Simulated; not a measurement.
The starting structures come from a database of crystals and need not be the phases stable at ambient conditions.

 Where the default PAW files enter, the runs use the earlier of the program's two default sets.

Crystal: Al2Os (I4/mmm, not sure to be the ambient phase, 3 atoms a cell, 13.8 Å³ an atom); planes in its conventional cell.

All values below come from r2SCAN (plane waves, PAW).

κ is the slowest decay of states in the gap along the plane's normal, taken over a coarse mesh of wavevectors in the plane (10×4 for (100), 10×10 for (001), 8×8 for (110)), so small differences between planes can come from the mesh. The gap is the functional's own, uncorrected, and κ follows it; spin-orbit coupling is left out. Mid-gap values are interpolated between the computed energies.

```tsv
plane	area of the cell (Å²)	mid-gap κ (1/Å)	largest κ in the gap (1/Å)
(100)	26.2	0.13	0.14
(001)	10.0	[?]	[?]
(110)	18.5	0.14	[?]
```

### Question
The slowest decay depends on the direction. Supply the withheld values.

### Answer

- (001), mid-gap κ (1/Å): 0.09
- (001), largest κ in the gap (1/Å): 0.11
- (110), largest κ in the gap (1/Å): 0.15
